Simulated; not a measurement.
An input (r2SCAN (plane waves to 500 eV, PAW, no spin-orbit coupling), earlier PAW set):

Input:
```yaml
crystal:
  lattice:
    - [0, 3.1698383201, 3.1698383201]
    - [3.1698383201, 0, 3.1698383201]
    - [3.1698383201, 3.1698383201, 0]
  atoms:
    - { symbol: Si, position: [0, 0, 0] }
    - { symbol: Mg, position: [0.25, 0.25, 0.25] }
    - { symbol: Mg, position: [0.75, 0.75, 0.75] }
basis: { ecutwfc: 500, ecutrho_ratio: 4, xc_grid: 4, fft_grid_basis: typed }
kpoints: { mp_grid: { grid: [16, 16, 16] } }
hamiltonian:
  xc: r2scan
  dispersion: none
  pseudopotentials: { paw: { folder: ./paw }, kind: paw }
total_charge: 0.09555
scf: { occupations: { method: fermi_dirac, width: 0.0259 }, convergence: { dr2_threshold: 0.0000000003 } }
relax: { f_tol: 0.005, max_steps: 30 }
output: { forces: true, stress: true }
checkpoint: { write: state.ck, write_every: 1000 }
```

Q: Which symmetry and how many k-points will the program report, and about how many plane waves at Γ?

A: Space group Fm-3m (ITA 225) with 48 operations, k-points 145 of 4096, and 1639 plane waves at Γ.

Charged cell with a jellium background: band edges are those of the host's band count, energies are not comparable with the neutral cell, and many-body gap narrowing is missing. No phonon test of stability was made. The cell was made from Mg2Si (space group Fm-3m, No. 225) by this change: holes 1.5×10^21 cm⁻³.
